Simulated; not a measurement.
**A computed series for Na2S: response to strain**

The parent structure is Na$_{2}$S in the anti-fluorite structure (space group Fm-3m, No. 225; a = 6.5679 Å). Axes: x, y, z lie along the cube axes.

Strains are applied to the cell and any free atomic positions relax; under biaxial strain the out-of-plane vector relaxes too.

Calculations: PBE (PAW; 420 eV plane waves; spin-orbit coupling left out).

Notes on the quantities. energy relative to the base: free energy F.

```csv
"biaxial strain, plane normal [001], relaxed out of plane (%)",energy relative to the base (meV/atom)
0,0.0
0.5,0.2
1,0.9
1.5,2.0
2,3.5
2.5,?
3,7.7
```

Q: Fit ΔE = Aε² + Bε³ (ε in %) to the rows shown and predict the withheld row.

A: Least squares on the printed values gives A = 0.916 and B = -0.020 meV/atom (largest residual 0.0 meV/atom); this predicts 5.4 meV/atom, and the run gives 5.4 meV/atom, in agreement.

Stability against distortions was not tested.
